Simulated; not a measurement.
MgSe under load (space group Immm), the program with PBEsol with spin-orbit coupling, rigid bands. Condition of this run: uniaxial stress along [110] of -1 GPa (compression positive) (the target of the relaxation). Band gap 1.57 eV, N_c = 6.97e18 cm⁻³ and N_v = 2.16e19 cm⁻³ at 300 K, conductivity masses along y (a = (0.02, 2.73, 2.72) Å; b = (2.73, 0.02, 2.72) Å; c = (2.75, 2.75, 0.00) Å) of 0.273 mₑ (electrons) and 0.702 mₑ (holes). Take k_BT = 0.02585 eV.

**Question.** What built-in voltage has an abrupt junction with N_A = 1e16 and N_D = 1e18 cm⁻³, all dopants ionised?

**Answer.** V_bi = E_g/e − (k_BT/e) ln(N_c N_v/(N_A N_D)) = 1.57 − 0.02585 × 9.62 = 1.32 V, for the computed gap.

**Question.** What thermal injection velocity √(2k_BT/πm) limits a ballistic channel along the direction named?

**Answer.** 1.03e7 cm/s for electrons and 6.42e6 cm/s for holes, a ratio of √(m_h/m_e) = 1.60, for dilute carriers.

**Question.** A film of it is 8 nm thick, with its normal along the direction named. Estimate the confinement energies in an infinite well.

**Answer.** ħ²π²/(2m t²) = 0.376 eV·nm²/(m/mₑ × t²) gives 21.5 meV for electrons and 8.37 meV for holes, so the gap would widen to about 1.60 eV. Finite barriers and nonparabolic bands lower this, and with several valleys or bands the heaviest mass along the normal sets the lowest level, not this average.

Rigid bands with the computed gap; masses take one relaxation time for all states.
